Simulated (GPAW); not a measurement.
GPAW run on AlAgS₂ (I-42d, 8 atoms in the cell): self-consistent single point.

Level of theory: vdW-DF2, GPAW PAW datasets PBE (gpaw-data 1.0.1) (plane waves; GPAW 25.7.0).

```yaml
crystal:
  lattice:
    - [-2.84750, 2.84750, 5.13000]
    - [2.84750, -2.84750, 5.13000]
    - [2.84750, 2.84750, -5.13000]
  atoms:
    - { symbol: Ag, position: [0.00000, 0.00000, 0.00000] }
    - { symbol: Ag, position: [0.75000, 0.25000, 0.50000] }
    - { symbol: Al, position: [0.50000, 0.50000, 0.00000] }
    - { symbol: Al, position: [0.25000, 0.75000, 0.50000] }
    - { symbol: S, position: [0.37500, 0.42500, 0.55000] }
    - { symbol: S, position: [0.57500, 0.12500, 0.95000] }
    - { symbol: S, position: [0.87500, 0.82500, 0.45000] }
    - { symbol: S, position: [0.17500, 0.62500, 0.05000] }
```

Reference input (self-consistent single point, DFT PBEsol, plane waves, GPAW PAW datasets PBEsol (made by gpaw-setup)): mode = pw; ecut = 550 eV; xc = PBEsol; kpts = 4 4 4; mesh shift (steps) = 0 0 0; occupations.name = methfessel-paxton; occupations.width = 0.272 eV; occupations.order = 0; nbands = -16; convergence.forces = 0.001 eV/Å; symmetry.symmorphic = false; symmetry.tolerance = 0.0005. This run's input differs from it in these lines:

```diff
@@ -19,7 +19,7 @@
 calc = GPAW(mode={'name': 'pw', 'ecut': 550},
-            xc='PBEsol',
+            xc={'name': 'vdW-DF2', 'backend': 'libvdwxc'},
             kpts={'size': (4, 4, 4), 'gamma': True},
             occupations={'name': 'methfessel-paxton', 'width': 0.272, 'order': 0},
-            nbands=-16,
-            convergence={'forces': 0.001},
+            nbands=-8,
+            convergence={'forces': 0.001, 'bands': -6},
             symmetry={'symmorphic': False, 'tolerance': 0.0005},
```

Its files differ too (potentials: GPAW PAW datasets PBE (gpaw-data 1.0.1)).

Log, with long lists cut:

```
     iter     time        total  log10-change:
                         energy   eigst   dens  force
iter:   1 --:--:--  -403.602638   +0.20
iter:   2 --:--:--  -403.341191   -0.97  -1.12
iter:   3 --:--:--  -401.952485   -1.26  -1.15
iter:   4 --:--:--  -401.933537   -1.76  -1.44
iter:   5 --:--:--  -402.631918   -1.18  -1.56
iter:   6 --:--:--  -402.039761   -1.79  -1.85
iter:   7 --:--:--  -401.987809   -2.06  -2.07
iter:   8 --:--:--  -401.982966   -3.34  -2.40
iter:   9 --:--:--  -401.982345c  -3.59  -2.72
iter:  10 --:--:--  -401.981249c  -4.13  -2.78
iter:  11 --:--:--  -401.982297c  -3.94  -3.13
iter:  12 --:--:--  -401.981113c  -4.38  -3.14
iter:  13 --:--:--  -401.981267c  -5.45  -3.46
   [... 2 lines left out ...]
iter:  16 --:--:--  -401.981214c  -5.21  -3.66
iter:  17 --:--:--  -401.981198c  -6.93  -3.76
iter:  18 --:--:--  -401.981219c  -5.19  -3.79
iter:  19 --:--:--  -401.981190c  -6.34  -3.97
iter:  20 --:--:--  -401.981188c  -6.37  -4.13c
iter:  21 --:--:--  -401.981197c  -6.13  -4.20c
iter:  22 --:--:--  -401.981190c  -6.00  -4.27c
iter:  23 --:--:--  -401.981188c  -7.67c -4.57c
iter:  24 --:--:--  -401.981188c  -7.64c -4.70c -3.20c
Converged after 24 iterations.

Dipole moment: (-2.485819, 2.485819, 0.000000) |e|*Ang

Energy contributions relative to reference atoms: (reference = -345832.978827)

Kinetic:        +92.030793
Potential:      -83.907628
External:        +0.000000
XC:            -410.137209
Entropy (-ST):   -0.000000
Local:           +0.032856
SIC:             +0.000000
--------------------------
Free energy:   -401.981188
Extrapolated:  -401.981188

Non-local vdW-DF2 correlation energy: 5.172552
Semilocal GGA_X_RPW86+LDA_C_PW energy: -468.060573
(Not including atomic contributions)
Showing only first 2 kpts
 Kpt  Band  Eigenvalues  Occupancy
  0    30      3.90646    2.00000
  0    31      4.17346    2.00000
  0    32      6.38461    0.00000
  0    33      7.28870    0.00000

  1    30      3.80927    2.00000
  1    31      3.93155    2.00000
   [... lines left out ...]
Fermi level: 5.32468
Gap: 2.178 eV
Direct gap: 2.211 eV
   [... lines left out ...]
  2 Al    0.00000    0.00000    0.00000
  3 Al    0.00000    0.00000    0.00000
  4 S    -0.07569    0.00000    0.00000
  5 S     0.00000    0.07569    0.00000
  6 S     0.07569    0.00000    0.00000
  7 S     0.00000   -0.07569    0.00000

Stress tensor:
    -0.055349     0.000000     0.000000
     0.000000    -0.055349    -0.000000
     0.000000    -0.000000    -0.049143
Stress (GPa, Voigt): [-8.8679 -8.8679 -7.8736 -0.      0.      0.    ]
```

The run converged in 24 iterations. GPAW prints stress with tension positive. Against the reference run the pressure goes from 0.69 to 8.54 GPa and the largest force goes from 0.705 to 0.076 eV/Å.

The starting cell comes from a database of published, mostly measured structures (it also holds non-ambient and calculated ones), without a prior relaxation at this level. With a pressure of about 9 GPa the cell is away from its equilibrium volume at this level.

Cost on one core of a shared machine: roughly 3 min.
